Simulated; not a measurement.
Starting structure for the (111) surface of diamond, 2x2 cell from a buckled start (bottom of the slab: 4 H on 4 bottom sites).

```
CELL_PARAMETERS angstrom
      5.05093     0.00000     0.00000
     -2.52547     4.37424     0.00000
      0.00000     0.00000    24.50000
ATOMIC_POSITIONS crystal
  C  0.00000 0.00000 0.38119
  C  0.50000 0.00000 0.38119
  C  0.00000 0.50000 0.38119
  C  0.50000 0.50000 0.38119
  C  0.16667 0.33333 0.40223
  C  0.66667 0.33333 0.40223
  C  0.16667 0.83333 0.40223
  C  0.66667 0.83333 0.40223
  C  0.16667 0.33333 0.46536
  C  0.66667 0.33333 0.46536
  C  0.16667 0.83333 0.46536
  C  0.66667 0.83333 0.46536
  C  0.33333 0.16667 0.48640
  C  0.83333 0.16667 0.48640
  C  0.33333 0.66667 0.48640
  C  0.83333 0.66667 0.48640
  C  0.33333 0.16667 0.54952
  C  0.83333 0.16667 0.54952
  C  0.33333 0.66667 0.54952
  C  0.83333 0.66667 0.54952
  C  0.00000 0.00000 0.57056
  C  0.50000 0.00000 0.57056
  C  0.00000 0.50000 0.57056
  C  0.50000 0.50000 0.57056
  C  0.00000 0.00000 0.63369
  C  0.50000 0.00000 0.63369
  C  0.00000 0.50000 0.63369
  C  0.50000 0.50000 0.63369
  C  0.16667 0.33333 0.65473
  C  0.66667 0.33333 0.65473
  C  0.16530 0.84248 0.64860
  C  0.67999 0.84019 0.66493
  H  0.00000 0.00000 0.33507
  H  0.50000 0.00000 0.33507
  H  0.00000 0.50000 0.33507
  H  0.50000 0.50000 0.33507
```

All values below come from PBE (plane waves to 420 eV, PAW).

Slab: 36 atoms, 8.1 Å thick at the start with caps and adatoms (thin: gaps and levels are the slab's own); k 6x6x1, smearing 0.025 eV, dipole-corrected; 8 atoms held, the rest relaxed; symmetry of the start imposed; no spin (in PBE a spin-polarised start ends 0.79 eV a cell lower), no spin-orbit, no U. Held atoms (counted from 1): 1, 2, 3, 4, 5, 6, 7, 8.

Q: Which atoms move most when this structure relaxes, how far, and what energy is gained?

A: the energy falls by 2.77 eV. In PBE it lies 0.78 eV a 1x1 cell over the lowest computed structure of the same composition (2x1 π-bonded chains, buckling started one way). Moves over a fifth of the largest (Å, atoms counted from 1):

```
atom     Δx     Δy     Δz
----  -----  -----  -----
C32   -0.05  -0.03  -0.38
C27    0.00   0.00   0.13
C28    0.00   0.00   0.13
C29    0.00   0.00  -0.13
C30    0.00   0.00  -0.13
C25    0.00   0.00   0.12
C26    0.00   0.00   0.12
```

Path of the relaxation:

```
step  E − E_final (eV)  largest force component (eV/Å)
----  ----------------  ------------------------------
1                2.765                           5.253
2                0.887                           2.975
3                0.079                           0.961
5                0.011                           0.297
6                0.000                           0.024
7                0.000                           0.006
```
